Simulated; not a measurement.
Here is the system:

```
HF
1.0
    0.00000     1.74593     1.74593
    1.74593     0.00000     1.74593
    1.74593     1.74593     0.00000
F H
1 1
Direct
  0.00000   0.00000   0.00000
  0.50000   0.50000   0.50000
```

No spin polarisation.

Calculations: PBE, no spin-orbit coupling. Γ-centred 16×16×16 mesh, Fermi–Dirac width 0.05 eV.

The cell is relaxed within the rock-salt structure, Fm-3m (No. 225).

**Question.** Predict the gap character.

**Answer.** Direct at Γ.

No symmetry-breaking start was tried, so stability is untested. The cell comes from rock-salt NaF by the swap Na → H, with the lattice relaxed afterwards; the result is a hypothetical phase, not in the database extracts checked.
